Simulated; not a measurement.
```yaml
crystal:
  lattice:
    - [0.00000, 0.00000, -5.75790]
    - [-2.93860, 4.12484, -2.87895]
    - [2.93860, 4.12484, -2.87895]
  atoms:
    - { symbol: O, position: [0.33168, 0.75000, 0.75000] }
    - { symbol: O, position: [0.66832, 0.25000, 0.25000] }
    - { symbol: O, position: [0.79616, 0.70384, 0.20384] }
    - { symbol: O, position: [0.20384, 0.29616, 0.79616] }
    - { symbol: O, position: [0.20384, 0.79616, 0.29616] }
    - { symbol: O, position: [0.79616, 0.20384, 0.70384] }
    - { symbol: Sr, position: [0.76394, 0.75000, 0.75000] }
    - { symbol: Sr, position: [0.23606, 0.25000, 0.25000] }
    - { symbol: Zr, position: [0.50000, 0.50000, 0.50000] }
    - { symbol: Zr, position: [0.00000, 0.00000, 0.00000] }
```

No spin polarisation.

Computed with DFT with PBEsol, PAW potentials and a 420 eV plane-wave cutoff, no SOC. k-mesh 8×8×8 (Γ-centred); smearing 0.05 eV (Fermi–Dirac).

Task: Predict the in-plane stress, gap character and band gap.

Result: Mean in-plane stress (compression positive): -3.7 GPa
Gap character: indirect, X → Γ
Band gap: 3.55 eV

A biaxial case was relaxed in a doubled cell and then solved in the primitive one. The cells carry an imposed strain or load. Stability against distortions was not tested. The cell was made from SrZrO₃ (space group Imma, No. 74; a cell from a computed database, its experimental status unchecked) by this change: biaxial strain +1.41 %, plane normal [001], relaxed out of plane.
